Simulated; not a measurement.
Take WSe$_{2}$ (space group P6_3/mmc, No. 194; a = 3.279 Å, c = 12.786 Å; layered, stacked along the Cartesian z axis) as the base. Axes: x lies along a and z along c of the hexagonal cell.

Structures relaxed with PBE-D3(BJ), without spin-orbit coupling.

Base:

Simulated powder pattern, Co Kα, λ = 1.79026 Å (kinematic, ideal powder, no thermal factors, no anomalous dispersion; the 10 strongest lines at most, above 2 %, up to 2θ = 90°):

```json
[
 {"2θ (°)": "16.10", "I/Imax (%)": "78", "hkl": "(002)"},
 {"2θ (°)": "36.75", "I/Imax (%)": "34", "hkl": "(100)"},
 {"2θ (°)": "37.68", "I/Imax (%)": "9.4", "hkl": "(101)"},
 {"2θ (°)": "40.35", "I/Imax (%)": "13", "hkl": "(102)"},
 {"2θ (°)": "44.52", "I/Imax (%)": "100", "hkl": "(103)"},
 {"2θ (°)": "56.20", "I/Imax (%)": "39", "hkl": "(105)"},
 {"2θ (°)": "66.18", "I/Imax (%)": "26", "hkl": "(110)"},
 {"2θ (°)": "68.62", "I/Imax (%)": "12", "hkl": "(112)"},
 {"2θ (°)": "83.29", "I/Imax (%)": "18", "hkl": "(203)"},
 {"2θ (°)": "87.08", "I/Imax (%)": "12", "hkl": "(116)"}
]
```

After one change:

Simulated powder pattern, Co Kα, λ = 1.79026 Å (kinematic, ideal powder, no thermal factors, no anomalous dispersion; the 10 strongest lines at most, above 2 %, up to 2θ = 90°):

| 2θ (°) | I/Imax (%) |
|---|---|
| 16.10 | 100 |
| 36.75 | 44 |
| 44.15 | 42 |
| 44.52 | 42 |
| 44.90 | 43 |
| 49.68 | 11 |
| 55.68 | 18 |
| 56.21 | 17 |
| 56.74 | 15 |
| 66.19 | 33 |

Task: Name the change that was made.
A) tensor shear ε_xz = +1.67 %
B) tensor shear ε_xz = +1.33 %
C) tensor shear ε_xz = +0.33 %
D) tensor shear ε_xz = +1.00 %

Result: D, tensor shear ε_xz = +1.00 %. Its volume per atom is 19.84 Å³ against 19.84 Å³, and its space group is C2/c (No. 15).

The cells carry an imposed strain or load. Stability against distortions was not tested.
